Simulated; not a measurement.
The structure below was relaxed with PBEsol-D3(BJ), PAW, 420 eV (without spin-orbit coupling).

```yaml
crystal:
  lattice:
    - [-1.87991, 1.87991, 6.58767]
    - [1.87991, -1.87991, 6.58767]
    - [1.87991, 1.87991, -6.58767]
  atoms:
    - { symbol: Sn, position: [0.16072, 0.16072, 0.00000] }
    - { symbol: O, position: [0.25000, 0.75000, 0.50000] }
    - { symbol: O, position: [0.75000, 0.25000, 0.50000] }
    - { symbol: Sn, position: [0.83928, 0.83928, 0.00000] }
```

Find the space group and the Wyckoff positions.

Space group I4/mmm (No. 139); a = 3.760 Å, b = 3.760 Å, c = 13.175 Å, α = 90.00°, β = 90.00°, γ = 90.00°

```
atom  site  symmetry       x       y       z
----  ----  --------  ------  ------  ------
Sn      4e       4mm  0.0000  0.0000  0.1607
O       4d      -4m2  0.0000  0.5000  0.2500
```

Describe the coordination.

The crystal has 8 atoms in its conventional cell. Conventional cell: a = b = 3.760 Å, c = 13.175 Å, α = β = γ = 90.00°. Sn is surrounded by 4 O at 2.218 Å. O is coordinated by 4 Sn at 2.218 Å (tetrahedral). (Neighbours: up to the widest gap in distance over summed covalent radii, below 1.35, at either atom; cation-cation and far metal-metal contacts left out.)

No phonon test of stability was made. The cell was made from SnO in the litharge type structure (space group P4/nmm, No. 129; layered, stacked along the Cartesian z axis) by this change: the layers are restacked (one layer a cell, next layer shifted by [1/2, 1/2], start I4/mmm; a/√3 is a third of the long diagonal of a hexagonal layer's cell, and shifts in brackets are in units of the in-plane vectors) and relaxed.
